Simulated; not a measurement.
A computed series for Ba2TiO4: pressure series

Base system: Ba2TiO4 (space group P4/mmm, No. 123; a = 3.928 Å, c = 8.544 Å; a cell from a computed database, its experimental status unchecked).

Cell and atoms are relaxed at each pressure.

Levels (PAW): r2SCAN+rVV10 (500 eV, without spin-orbit coupling); HSE06 (420 eV, without spin-orbit coupling).

Band gaps by level, all at the geometries relaxed with r2SCAN+rVV10:

```json
[
 {"case": "base", "r2SCAN+rVV10": "2.36 eV"},
 {"case": "pressure 0.3 GPa", "r2SCAN+rVV10": "2.36 eV", "HSE06": "3.47 eV"},
 {"case": "pressure 0.7 GPa", "r2SCAN+rVV10": "2.35 eV", "HSE06": "3.46 eV"},
 {"case": "pressure 1.5 GPa", "r2SCAN+rVV10": "2.32 eV", "HSE06": "3.43 eV"},
 {"case": "pressure 3 GPa", "r2SCAN+rVV10": "2.29 eV", "HSE06": "3.40 eV"},
 {"case": "pressure 5 GPa", "r2SCAN+rVV10": "2.26 eV", "HSE06": "3.37 eV"},
 {"case": "pressure 7.5 GPa", "r2SCAN+rVV10": "2.22 eV", "HSE06": "3.33 eV"},
 {"case": "pressure 10 GPa", "r2SCAN+rVV10": "2.19 eV", "HSE06": "3.30 eV"}
]
```

Single points use the geometry relaxed with r2SCAN+rVV10. The hybrid gap comes from the SCF mesh plus the semilocal run's edge points and a few special points and is an upper bound. Load acts through the strain it causes; cell and atoms are relaxed under it. No phonon test of stability was made. No other phases were tried under pressure. All final runs are without spin polarisation.
